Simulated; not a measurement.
Start from Pt in the fcc (Cu type) structure (space group Fm-3m, No. 225; a = 3.972 Å; relaxed with 0.1 eV smearing). Axes: x, y, z lie along the cube axes.

One thing is altered: tensor shear ε_xz = −3.25 % (engineering shear γ = -0.0650), atoms relaxed at fixed cell.

Levels (PAW): PBE (420 eV, without spin-orbit coupling); PBE+SOC (420 eV, spin-orbit coupling included).

The geometry is relaxed with PBE.

PBE pressure: 1.1 GPa

With PBE+SOC at the same geometry, the pressure goes up by 0.35 GPa, from 1.1 GPa to 1.4 GPa.

Single points use the geometry relaxed with PBE. The spin-orbit shifts are approximate. The cells carry an imposed strain or load. Stability against distortions was not tested. The runs without spin-orbit coupling are not spin-polarised.
